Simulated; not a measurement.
A structure of rhombohedral Bi (0 0 1) on germanium (1 1 1) (film strained to the substrate, started from cuts of the bulks and a machine-learned relaxation; slabs Ge32 and Bi18, which can lie off the formulas) off equilibrium:

```
CELL_PARAMETERS angstrom
      8.14587     0.00000     0.00493
     -4.07293     7.05453     0.00490
      4.42833    -1.14829    24.77594
ATOMIC_POSITIONS crystal
  Ge 0.93055 0.92518 0.06858
  Ge 0.93532 0.43490 0.06923
  Ge 0.42408 0.92994 0.06841
  Ge 0.42163 0.42850 0.07060
  Ge 0.28546 0.59342 0.02799
  Ge 0.28101 0.09542 0.02872
  Ge 0.77577 0.58457 0.03190
  Ge 0.77727 0.09167 0.03918
  Ge 0.53303 0.28349 0.20373
  Ge 0.53319 0.78559 0.20390
  Ge 0.03202 0.28370 0.20313
  Ge 0.03337 0.78514 0.20374
  Ge 0.88218 0.94453 0.16950
  Ge 0.88234 0.44723 0.16984
  Ge 0.38160 0.94520 0.16930
  Ge 0.38176 0.44635 0.17107
  Ge 0.13375 0.63781 0.33875
  Ge 0.13451 0.13700 0.33839
  Ge 0.63628 0.63903 0.33947
  Ge 0.63710 0.13879 0.33649
  Ge 0.48388 0.30150 0.30462
  Ge 0.48347 0.79742 0.30490
  Ge 0.98669 0.30048 0.30401
  Ge 0.98392 0.79907 0.30467
  Ge 0.73244 0.99008 0.47931
  Ge 0.73072 0.48589 0.48236
  Ge 0.24466 0.98976 0.46980
  Ge 0.23769 0.48754 0.46928
  Ge 0.07889 0.64789 0.43957
  Ge 0.08193 0.14560 0.43898
  Ge 0.59171 0.65058 0.44039
  Ge 0.59926 0.15653 0.43682
  Bi 0.59089 0.14727 0.87137
  Bi 0.26450 0.47536 0.86459
  Bi 0.94327 0.80864 0.87157
  Bi 0.30327 0.12329 0.78872
  Bi 0.97428 0.47023 0.78645
  Bi 0.63767 0.80263 0.79091
  Bi 0.40610 0.09756 0.56670
  Bi 0.08319 0.44058 0.57607
  Bi 0.74045 0.78029 0.56687
  Bi 0.24010 0.80847 0.94040
  Bi 0.89753 0.14831 0.93110
  Bi 0.55850 0.49543 0.94058
  Bi 0.34306 0.78842 0.71601
  Bi 0.00136 0.11586 0.71996
  Bi 0.67089 0.46032 0.71989
  Bi 0.70900 0.11695 0.64039
  Bi 0.38795 0.44417 0.63771
  Bi 0.03838 0.78175 0.63602
```

All values below come from PBE (plane waves to 420 eV, PAW). No spin–orbit coupling; the runs are not spin-polarised. Its k-point mesh 4×4×1, Fermi–Dirac width 0.05 eV.

Task: What forces act on the atoms (eV/Å, in the order given), and what is the pressure?

Result: 
| atom | Fx | Fy | Fz |
|---|---|---|---|
| Ge1 | 0.074 | 0.010 | -0.208 |
| Ge2 | 0.006 | -0.084 | -0.280 |
| Ge3 | -0.071 | 0.064 | -0.066 |
| Ge4 | 0.238 | 0.200 | 0.061 |
| Ge5 | -0.021 | 0.103 | 0.245 |
| Ge6 | -0.025 | -0.293 | 0.340 |
| Ge7 | -0.184 | 0.046 | 0.172 |
| Ge8 | 0.023 | 0.023 | 0.420 |
| Ge9 | -0.067 | -0.026 | -0.071 |
| Ge10 | -0.043 | 0.003 | -0.053 |
| Ge11 | 0.076 | 0.030 | 0.034 |
| Ge12 | -0.014 | -0.038 | 0.059 |
| Ge13 | -0.028 | 0.016 | 0.030 |
| Ge14 | 0.026 | 0.070 | 0.093 |
| Ge15 | 0.094 | 0.044 | 0.066 |
| Ge16 | -0.061 | -0.139 | 0.088 |
| Ge17 | -0.002 | 0.024 | -0.063 |
| Ge18 | -0.008 | -0.052 | -0.096 |
| Ge19 | -0.154 | -0.080 | -0.085 |
| Ge20 | 0.116 | 0.068 | -0.140 |
| Ge21 | 0.080 | 0.004 | 0.063 |
| Ge22 | 0.045 | 0.034 | 0.071 |
| Ge23 | -0.088 | -0.059 | -0.013 |
| Ge24 | 0.033 | 0.030 | -0.072 |
| Ge25 | 0.081 | -0.142 | -0.278 |
| Ge26 | 0.019 | 0.228 | -0.282 |
| Ge27 | 0.042 | 0.119 | -0.240 |
| Ge28 | 0.000 | 0.032 | -0.364 |
| Ge29 | -0.051 | -0.125 | 0.126 |
| Ge30 | -0.067 | 0.027 | 0.162 |
| Ge31 | 0.052 | -0.006 | -0.063 |
| Ge32 | -0.210 | -0.138 | 0.046 |
| Bi33 | -0.031 | -0.111 | 0.138 |
| Bi34 | 0.013 | -0.067 | -0.180 |
| Bi35 | -0.212 | -0.138 | 0.212 |
| Bi36 | 0.025 | 0.241 | -0.159 |
| Bi37 | 0.254 | -0.157 | -0.113 |
| Bi38 | -0.053 | 0.006 | -0.143 |
| Bi39 | -0.166 | -0.033 | 0.461 |
| Bi40 | -0.001 | 0.114 | 0.442 |
| Bi41 | 0.187 | -0.259 | 0.423 |
| Bi42 | -0.213 | 0.235 | -0.216 |
| Bi43 | 0.039 | -0.056 | -0.478 |
| Bi44 | 0.341 | 0.093 | -0.279 |
| Bi45 | 0.012 | 0.008 | 0.171 |
| Bi46 | -0.298 | 0.200 | 0.040 |
| Bi47 | -0.031 | -0.171 | 0.170 |
| Bi48 | 0.177 | -0.093 | 0.224 |
| Bi49 | -0.164 | 0.035 | -0.257 |
| Bi50 | 0.206 | 0.162 | -0.156 |

Pressure: -0.03 GPa.
